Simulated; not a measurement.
CaS: pressure series

Base system: CaS in the rock salt structure (space group Fm-3m, No. 225).

```
CaS
1.0
    0.00000     2.85601     2.85601
    2.85601     0.00000     2.85601
    2.85601     2.85601     0.00000
Ca S
1 1
Direct
  0.00000   0.00000   0.00000
  0.50000   0.50000   0.50000
```

Cell and atoms are relaxed at each pressure.

Level of theory: DFT with PBE, PAW potentials and a 420 eV plane-wave cutoff, without spin-orbit coupling.

```json
[
 {"case": "base", "smallest direct gap": "3.18 eV", "volume per atom": "23.30 Å³", "width of the top valence band": "1.53 eV"},
 {"case": "pressure −2 GPa", "smallest direct gap": "3.23 eV", "volume per atom": "24.20 Å³", "width of the top valence band": "1.45 eV"},
 {"case": "pressure −1 GPa", "smallest direct gap": "3.21 eV", "volume per atom": "23.73 Å³", "width of the top valence band": "1.49 eV"},
 {"case": "pressure 0.3 GPa", "smallest direct gap": "3.17 eV", "volume per atom": "23.17 Å³", "width of the top valence band": "1.54 eV"},
 {"case": "pressure 0.7 GPa", "smallest direct gap": "3.16 eV", "volume per atom": "23.02 Å³", "width of the top valence band": "1.55 eV"},
 {"case": "pressure 1.5 GPa", "smallest direct gap": "3.14 eV", "volume per atom": "22.72 Å³", "width of the top valence band": "1.58 eV"},
 {"case": "pressure 3 GPa", "smallest direct gap": "…", "volume per atom": "…", "width of the top valence band": "…"},
 {"case": "pressure 5 GPa", "smallest direct gap": "3.05 eV", "volume per atom": "21.61 Å³", "width of the top valence band": "1.68 eV"},
 {"case": "pressure 7.5 GPa", "smallest direct gap": "2.98 eV", "volume per atom": "20.95 Å³", "width of the top valence band": "1.75 eV"},
 {"case": "pressure 10 GPa", "smallest direct gap": "2.92 eV", "volume per atom": "20.38 Å³", "width of the top valence band": "1.82 eV"}
]
```

Problem. Complete the table.

Solution. 
- pressure 3 GPa, smallest direct gap: 3.10 eV
- pressure 3 GPa, volume per atom: 22.21 Å³
- pressure 3 GPa, width of the top valence band: 1.63 eV

Load acts through the strain it causes; cell and atoms are relaxed under it. Stability against distortions was not tested. No other phases were tried under pressure.
